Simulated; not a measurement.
Start of a relaxation of 3C silicon carbide (1 1 0) on cubic CsPbBr3 (1 1 0) (film strained to the substrate, started from cuts of the bulks and a machine-learned relaxation; slabs Cs3Pb3Br11 and C32Si32, which can lie off the formulas), prepared with a machine-learned potential:

```yaml
crystal:
  lattice:
    - [8.48528, 0.00000, 0.03349]
    - [0.00000, 6.00000, 0.01827]
    - [1.52512, 0.58521, 28.02001]
  atoms:
    - { symbol: Cs, position: [0.78078, 0.16980, 0.08395] }
    - { symbol: Pb, position: [0.28709, 0.50469, 0.10718] }
    - { symbol: Br, position: [0.05263, 0.69105, 0.04150] }
    - { symbol: Br, position: [0.58234, 0.68090, 0.03999] }
    - { symbol: Br, position: [0.28970, 0.01098, 0.12283] }
    - { symbol: Cs, position: [0.25477, 0.98440, 0.25540] }
    - { symbol: Pb, position: [0.73567, 0.47881, 0.26469] }
    - { symbol: Br, position: [0.51666, 0.48094, 0.18274] }
    - { symbol: Br, position: [0.00934, 0.47566, 0.18260] }
    - { symbol: Br, position: [0.70890, 0.97998, 0.26195] }
    - { symbol: Cs, position: [0.67456, 0.99423, 0.44703] }
    - { symbol: Pb, position: [0.17636, 0.47842, 0.40787] }
    - { symbol: Br, position: [0.85601, 0.46953, 0.36439] }
    - { symbol: Br, position: [0.39467, 0.47675, 0.32349] }
    - { symbol: Br, position: [0.16126, 0.97879, 0.41378] }
    - { symbol: Br, position: [0.43499, 0.49528, 0.49042] }
    - { symbol: Br, position: [0.92837, 0.49641, 0.49209] }
    - { symbol: C, position: [0.68340, 0.23530, 0.56810] }
    - { symbol: C, position: [0.68342, 0.74231, 0.56809] }
    - { symbol: C, position: [0.18368, 0.23668, 0.56796] }
    - { symbol: C, position: [0.18388, 0.74054, 0.56800] }
    - { symbol: C, position: [0.91968, 0.98225, 0.62624] }
    - { symbol: C, position: [0.91768, 0.48260, 0.62382] }
    - { symbol: C, position: [0.41771, 0.98240, 0.62537] }
    - { symbol: C, position: [0.41708, 0.48266, 0.62308] }
    - { symbol: C, position: [0.65232, 0.72551, 0.68065] }
    - { symbol: C, position: [0.65237, 0.22719, 0.68059] }
    - { symbol: C, position: [0.15312, 0.72517, 0.68082] }
    - { symbol: C, position: [0.15318, 0.22739, 0.68074] }
    - { symbol: C, position: [0.89100, 0.47016, 0.73721] }
    - { symbol: C, position: [0.89077, 0.96978, 0.73760] }
    - { symbol: C, position: [0.39093, 0.47023, 0.73716] }
    - { symbol: C, position: [0.39084, 0.96974, 0.73754] }
    - { symbol: C, position: [0.62977, 0.21377, 0.79393] }
    - { symbol: C, position: [0.62996, 0.71333, 0.79428] }
    - { symbol: C, position: [0.12994, 0.21377, 0.79394] }
    - { symbol: C, position: [0.12988, 0.71335, 0.79432] }
    - { symbol: C, position: [0.86952, 0.95627, 0.85087] }
    - { symbol: C, position: [0.86961, 0.45779, 0.85074] }
    - { symbol: C, position: [0.36991, 0.95593, 0.85085] }
    - { symbol: C, position: [0.36992, 0.45809, 0.85080] }
    - { symbol: C, position: [0.61158, 0.70013, 0.90811] }
    - { symbol: C, position: [0.61273, 0.20075, 0.90590] }
    - { symbol: C, position: [0.11275, 0.70085, 0.90802] }
    - { symbol: C, position: [0.11560, 0.20071, 0.90551] }
    - { symbol: C, position: [0.85600, 0.44014, 0.96309] }
    - { symbol: C, position: [0.85555, 0.94849, 0.96312] }
    - { symbol: C, position: [0.35594, 0.44205, 0.96399] }
    - { symbol: C, position: [0.35710, 0.94599, 0.96393] }
    - { symbol: Si, position: [0.54744, 0.73209, 0.62216] }
    - { symbol: Si, position: [0.54742, 0.23348, 0.62213] }
    - { symbol: Si, position: [0.04954, 0.73130, 0.62206] }
    - { symbol: Si, position: [0.04949, 0.23423, 0.62200] }
    - { symbol: Si, position: [0.80313, 0.98848, 0.57108] }
    - { symbol: Si, position: [0.80034, 0.48885, 0.56714] }
    - { symbol: Si, position: [0.30090, 0.98844, 0.56986] }
    - { symbol: Si, position: [0.30166, 0.48874, 0.56578] }
    - { symbol: Si, position: [0.52138, 0.22041, 0.73684] }
    - { symbol: Si, position: [0.52172, 0.71963, 0.73706] }
    - { symbol: Si, position: [0.02170, 0.22040, 0.73683] }
    - { symbol: Si, position: [0.02188, 0.71966, 0.73705] }
    - { symbol: Si, position: [0.78399, 0.47651, 0.67932] }
    - { symbol: Si, position: [0.78228, 0.97627, 0.68056] }
    - { symbol: Si, position: [0.28451, 0.47657, 0.67897] }
    - { symbol: Si, position: [0.28238, 0.97624, 0.68038] }
    - { symbol: Si, position: [0.50057, 0.70676, 0.85231] }
    - { symbol: Si, position: [0.49890, 0.20705, 0.85100] }
    - { symbol: Si, position: [0.00083, 0.70695, 0.85228] }
    - { symbol: Si, position: [0.99956, 0.20705, 0.85104] }
    - { symbol: Si, position: [0.76027, 0.96318, 0.79464] }
    - { symbol: Si, position: [0.76065, 0.46382, 0.79439] }
    - { symbol: Si, position: [0.26042, 0.96310, 0.79466] }
    - { symbol: Si, position: [0.26081, 0.46390, 0.79443] }
    - { symbol: Si, position: [0.47545, 0.19453, 0.96189] }
    - { symbol: Si, position: [0.47394, 0.69322, 0.96543] }
    - { symbol: Si, position: [0.97726, 0.19454, 0.96058] }
    - { symbol: Si, position: [0.97085, 0.69439, 0.96407] }
    - { symbol: Si, position: [0.74151, 0.45057, 0.90905] }
    - { symbol: Si, position: [0.74110, 0.94996, 0.90911] }
    - { symbol: Si, position: [0.24357, 0.45170, 0.90958] }
    - { symbol: Si, position: [0.24397, 0.94923, 0.90975] }
```

Calculation: PBE (plane waves to 420 eV, PAW). Spin–orbit coupling is left out; the runs are not spin-polarised. Its k-point mesh 3×4×1, Fermi–Dirac width 0.05 eV.

Held fixed: cell quantities a, b, gamma; free forces relaxed under 0.04 eV/Å.

### Question
What does it relax into, and how much energy is released?

### Answer
The energy falls by 2.352 eV, and the end has space group P1.

```yaml
crystal:
  lattice:
    - [8.48465, -0.00072, 0.10872]
    - [-0.00066, 5.99925, 0.09657]
    - [1.77420, 0.95128, 27.80766]
  atoms:
    - { symbol: Cs, position: [0.76543, 0.11851, 0.09359] }
    - { symbol: Pb, position: [0.29995, 0.61296, 0.12012] }
    - { symbol: Br, position: [0.03639, 0.63458, 0.04305] }
    - { symbol: Br, position: [0.56199, 0.63469, 0.03807] }
    - { symbol: Br, position: [0.30452, 0.10774, 0.12652] }
    - { symbol: Cs, position: [0.27829, 0.07713, 0.26469] }
    - { symbol: Pb, position: [0.76307, 0.57551, 0.26441] }
    - { symbol: Br, position: [0.59376, 0.59771, 0.16916] }
    - { symbol: Br, position: [0.08512, 0.58893, 0.21184] }
    - { symbol: Br, position: [0.74508, 0.07623, 0.25984] }
    - { symbol: Cs, position: [0.70462, 0.02961, 0.43619] }
    - { symbol: Pb, position: [0.20901, 0.54037, 0.40968] }
    - { symbol: Br, position: [0.90865, 0.55120, 0.35874] }
    - { symbol: Br, position: [0.44268, 0.56189, 0.32622] }
    - { symbol: Br, position: [0.22841, 0.04171, 0.40362] }
    - { symbol: Br, position: [0.44608, 0.51680, 0.49038] }
    - { symbol: Br, position: [0.92751, 0.51626, 0.48987] }
    - { symbol: C, position: [0.68477, 0.24634, 0.56798] }
    - { symbol: C, position: [0.68460, 0.74988, 0.56801] }
    - { symbol: C, position: [0.18480, 0.24698, 0.56815] }
    - { symbol: C, position: [0.18476, 0.74897, 0.56828] }
    - { symbol: C, position: [0.92309, 0.98469, 0.62538] }
    - { symbol: C, position: [0.92005, 0.48536, 0.62267] }
    - { symbol: C, position: [0.42227, 0.98478, 0.62503] }
    - { symbol: C, position: [0.41993, 0.48544, 0.62235] }
    - { symbol: C, position: [0.65412, 0.72132, 0.68077] }
    - { symbol: C, position: [0.65418, 0.22224, 0.68060] }
    - { symbol: C, position: [0.15446, 0.72125, 0.68091] }
    - { symbol: C, position: [0.15457, 0.22231, 0.68064] }
    - { symbol: C, position: [0.89070, 0.45875, 0.73671] }
    - { symbol: C, position: [0.89104, 0.95847, 0.73751] }
    - { symbol: C, position: [0.39081, 0.45880, 0.73666] }
    - { symbol: C, position: [0.39108, 0.95844, 0.73742] }
    - { symbol: C, position: [0.62701, 0.19551, 0.79335] }
    - { symbol: C, position: [0.62645, 0.69524, 0.79398] }
    - { symbol: C, position: [0.12707, 0.19554, 0.79322] }
    - { symbol: C, position: [0.12625, 0.69521, 0.79411] }
    - { symbol: C, position: [0.86154, 0.93177, 0.85023] }
    - { symbol: C, position: [0.86166, 0.43258, 0.84992] }
    - { symbol: C, position: [0.36203, 0.93164, 0.85006] }
    - { symbol: C, position: [0.36210, 0.43287, 0.84981] }
    - { symbol: C, position: [0.59837, 0.66867, 0.90821] }
    - { symbol: C, position: [0.60184, 0.16914, 0.90590] }
    - { symbol: C, position: [0.09810, 0.66861, 0.90827] }
    - { symbol: C, position: [0.10275, 0.16919, 0.90517] }
    - { symbol: C, position: [0.83674, 0.40432, 0.96247] }
    - { symbol: C, position: [0.83624, 0.90788, 0.96304] }
    - { symbol: C, position: [0.33480, 0.40496, 0.96232] }
    - { symbol: C, position: [0.33495, 0.90669, 0.96266] }
    - { symbol: Si, position: [0.54784, 0.73430, 0.62292] }
    - { symbol: Si, position: [0.54785, 0.23631, 0.62283] }
    - { symbol: Si, position: [0.04808, 0.73355, 0.62320] }
    - { symbol: Si, position: [0.04810, 0.23690, 0.62304] }
    - { symbol: Si, position: [0.78608, 0.99571, 0.57798] }
    - { symbol: Si, position: [0.79820, 0.49812, 0.56834] }
    - { symbol: Si, position: [0.28604, 0.99593, 0.57721] }
    - { symbol: Si, position: [0.29830, 0.49814, 0.56762] }
    - { symbol: Si, position: [0.51855, 0.20905, 0.73694] }
    - { symbol: Si, position: [0.51860, 0.70815, 0.73726] }
    - { symbol: Si, position: [0.01861, 0.20914, 0.73689] }
    - { symbol: Si, position: [0.01856, 0.70807, 0.73735] }
    - { symbol: Si, position: [0.78249, 0.47198, 0.68007] }
    - { symbol: Si, position: [0.78139, 0.97149, 0.68171] }
    - { symbol: Si, position: [0.28276, 0.47202, 0.67999] }
    - { symbol: Si, position: [0.28153, 0.97154, 0.68158] }
    - { symbol: Si, position: [0.49009, 0.68209, 0.85064] }
    - { symbol: Si, position: [0.48949, 0.18242, 0.84922] }
    - { symbol: Si, position: [0.98948, 0.68202, 0.85078] }
    - { symbol: Si, position: [0.98934, 0.18242, 0.84897] }
    - { symbol: Si, position: [0.75423, 0.94490, 0.79388] }
    - { symbol: Si, position: [0.75444, 0.44585, 0.79344] }
    - { symbol: Si, position: [0.25434, 0.94487, 0.79381] }
    - { symbol: Si, position: [0.25453, 0.44592, 0.79340] }
    - { symbol: Si, position: [0.44048, 0.15790, 0.95349] }
    - { symbol: Si, position: [0.44849, 0.65571, 0.96254] }
    - { symbol: Si, position: [0.94302, 0.15806, 0.95281] }
    - { symbol: Si, position: [0.94983, 0.65608, 0.96306] }
    - { symbol: Si, position: [0.72641, 0.41989, 0.90773] }
    - { symbol: Si, position: [0.72651, 0.91760, 0.90805] }
    - { symbol: Si, position: [0.22640, 0.42028, 0.90745] }
    - { symbol: Si, position: [0.22656, 0.91710, 0.90771] }
```
